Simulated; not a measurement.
# Be: response to strain

Consider Be in the hcp (Mg type) structure (space group P6_3/mmc, No. 194; a = 2.263 Å, c = 3.566 Å; relaxed with 0.1 eV smearing). Axes: x lies along a and z along c of the hexagonal cell.

Strains are applied to the cell and any free atomic positions relax; under biaxial strain the out-of-plane vector relaxes too.

Levels (PAW): PBE (420 eV, no spin-orbit coupling); r2SCAN (500 eV, no spin-orbit coupling).

The base cell above is that of PBE; each level relaxes its own structures.

Notes on the quantities. pressure: mean of the normal stresses, compression positive.

| case | pressure, PBE | pressure, r2SCAN |
|---|---|---|
| biaxial strain −1.74 %, plane normal [001], relaxed out of plane | 4.3 GPa | 4.5 GPa |
| biaxial strain +0.75 %, plane normal [001], relaxed out of plane | -1.7 GPa | [?] |
| isotropic strain −0.57 % | 2.2 GPa | 2.2 GPa |
| isotropic strain +3.04 % | -9.5 GPa | [?] |
| tensor shear ε_yz = +0.93 % | 0.0 GPa | 0.0 GPa |

**Question.** Some entries are withheld; estimate them.

**Answer.** 
- biaxial strain +0.75 %, plane normal [001], relaxed out of plane, pressure, r2SCAN: -1.7 GPa
- isotropic strain +3.04 %, pressure, r2SCAN: -9.7 GPa

The two levels differ by at most about 0.2 GPa. They put the cases in the same order.

Stability against distortions was not tested.
